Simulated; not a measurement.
Effective masses and thermopower of GaP under load (space group R3m)

Consider the following.

```yaml
crystal:
  lattice:
    - [-0.02670, 2.69899, 2.69899]
    - [2.69899, -0.02670, 2.69899]
    - [2.69899, 2.69899, -0.02670]
  atoms:
    - { symbol: Ga, position: [0.99926, 0.99926, 0.99926] }
    - { symbol: P, position: [0.25074, 0.25074, 0.25074] }
```

Level of theory: PBEsol with spin-orbit coupling, rigid bands (plane waves, PAW). Condition of this run: uniaxial stress along [111] of 2 GPa (compression positive) (the target of the relaxation). Cell: cell and atoms relaxed with PBEsol, then loaded as said.

| Item | Result |
|---|---|
| band gap | 1.34 eV |
| electron conductivity mass (300 K, dilute, along a cubic axis; it differs along and across [111]) | 0.35 mₑ |
| hole conductivity mass (300 K, dilute, along a cubic axis; it differs along and across [111]) | 0.35 mₑ |
| effective density of states N_c (300 K) | 4.6e19 cm⁻³ |
| effective density of states N_v (300 K) | 9.1e18 cm⁻³ |
| density-of-states mass, electrons | 1.49 mₑ |
| density-of-states mass, holes | 0.51 mₑ |
| Seebeck coefficient, n-type 1e19 cm⁻³, 300 K | -345 μV/K |
| best n-type power factor at 300 K for τ = 10 fs (along a cubic axis, not the best direction; densities from 1e16 to 1e21 cm⁻³ tried, whether or not they can be reached) | 20 μW/(cm·K²) at 1e20 cm⁻³ |
| Seebeck coefficient, p-type 1e19 cm⁻³, 300 K | 258 μV/K |
| best p-type power factor at 300 K for τ = 10 fs (along a cubic axis, not the best direction; densities from 1e16 to 1e21 cm⁻³ tried, whether or not they can be reached) | 14.0 μW/(cm·K²) at 3e20 cm⁻³ |

Rigid bands; masses and Seebeck coefficients take one relaxation time τ for all states and one kind of carrier; polarons and phonon drag are left out.
